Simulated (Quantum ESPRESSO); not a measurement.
Troubleshooting Quantum ESPRESSO: a failed run on La3Ir2 (R-3, 15 atoms in the cell). The aim is a self-consistent single point with DFT, PBEsol, plane waves, GBRV 1.5 ultrasoft (PBESOL) pseudopotentials.

This input was run:

```fortran
&control
 calculation = 'scf'
 prefix = 'La3Ir2'
 outdir = './tmp'
 pseudo_dir = './'
 tprnfor = .true.
 tstress = .true.
/
&system
 ibrav = 5
 A = 7.6855698489
 cosAB = 0.345311292934
 nat = 15
 ntyp = 2
 occupations = 'smearing'
 smearing = 'cold'
 degauss = 0.0099958
/
&electrons
 conv_thr = 1.0d-10
/
ATOMIC_SPECIES
La   138.9055  la_pbesol_v1.uspp.F.UPF
Ir   192.2170  ir_pbesol_v1.2.uspp.F.UPF
ATOMIC_POSITIONS crystal
La    0.0000000000    0.0000000000    0.0000000000
La    0.8032230000    0.8032230000    0.8032230000
La    0.1967770000    0.1967770000    0.1967770000
La    0.3949800000    0.1524100000    0.6729000000
La    0.6050200000    0.8475900000    0.3271000000
La    0.6729000000    0.3949800000    0.1524100000
La    0.3271000000    0.6050200000    0.8475900000
La    0.1524100000    0.6729000000    0.3949800000
La    0.8475900000    0.3271000000    0.6050200000
Ir    0.1723900000    0.9534200000    0.5886700000
Ir    0.8276100000    0.0465800000    0.4113300000
Ir    0.5886700000    0.1723900000    0.9534200000
Ir    0.4113300000    0.8276100000    0.0465800000
Ir    0.9534200000    0.5886700000    0.1723900000
Ir    0.0465800000    0.4113300000    0.8276100000
K_POINTS automatic
3 3 3  0 0 0
```

The program printed (abridged):

```
 %%%%%%%%%%%%%%%%%%%%%%%%%%%%%%%%%%%%%%%%%%%%%%%%%%%%%%%%%%%%%%%%%%%%%%%%%%%%%%
     Error in routine set_cutoff (1):
      ecutwfc not set
 %%%%%%%%%%%%%%%%%%%%%%%%%%%%%%%%%%%%%%%%%%%%%%%%%%%%%%%%%%%%%%%%%%%%%%%%%%%%%%

     stopping ...
```

Question: Read the log: what does the program object to, and what is the fix?

Answer: The fault is no plane-wave cutoff. The cutoff has no default. To fix it, give the cutoff. The program stopped before any SCF iteration.

An input that runs soundly differs in these lines (not the only fix; some lines may just follow from the change or write a value another way):
```diff
+ ecutwfc = 40
+ ecutrho = 320
```

With that input, the run converged in 20 iterations: free energy E − TS -27351.9699 eV; Fermi level (on the code's own zero) 14.93 eV; pressure -0.32 GPa; largest force (vector length) 0.065 eV/Å (DFT, PBEsol, plane waves, GBRV 1.5 ultrasoft (PBESOL) pseudopotentials).

On the sound input: the starting cell comes from a database of computed structures (which also holds hypothetical and non-ambient phases and stackings), without a prior relaxation at this level. Its lattice was rescaled by a random factor within 2.5 % of one. Spin polarisation is off.
